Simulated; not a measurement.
Cost and result by functional for the surface energy of the (11-20) surface of corundum in its 1x1 cell (cut with top plane 3 O, bottom plane 3 O), outermost plane spacing 0.20 Å in the ideal cut, in the program (plane waves, PAW). Single points on the PBE structure, on one kind of machine; costs are rough ratios of the slab run's core time (references not counted) to the cheapest single point. r2SCAN's cost holds its higher cutoff (500 against 420 eV). Differences are taken against HSE06 for comparison alone: no measured value is at hand, so the table doesn't rank accuracy. HSE06 ran on a coarser k-mesh, which lowers its cost and carries part of its shift.

Set-up: 50 atoms, Al20O30, 11.5 Å thick at the start; mesh 5x4x1; 0.025 eV smearing; dipole correction on; all atoms relaxed; symmetry of the start imposed; no spin, no spin-orbit, no U. These notes are the PBE run's.

```json
[
 {"functional": "PBEsol", "relative cost": "1", "surface energy (J/m²)": "2.14", "less HSE06 (J/m²)": "0.02"},
 {"functional": "RPBE", "relative cost": "1", "surface energy (J/m²)": "1.66", "less HSE06 (J/m²)": "-0.46"},
 {"functional": "LDA", "relative cost": "1", "surface energy (J/m²)": "2.37", "less HSE06 (J/m²)": "0.25"},
 {"functional": "r2SCAN", "relative cost": "2", "surface energy (J/m²)": "2.26", "less HSE06 (J/m²)": "0.14"},
 {"functional": "HSE06", "relative cost": "6", "surface energy (J/m²)": "2.12", "less HSE06 (J/m²)": "0.00"},
 {"functional": "PBE (the relaxed run's value)", "relative cost": "–", "surface energy (J/m²)": "1.90", "less HSE06 (J/m²)": "-0.22"}
]
```

The values span 0.71 J/m², while the single points' costs differ by a factor of roughly 6. Differences are of unrounded values.

The program is a first-principles code.
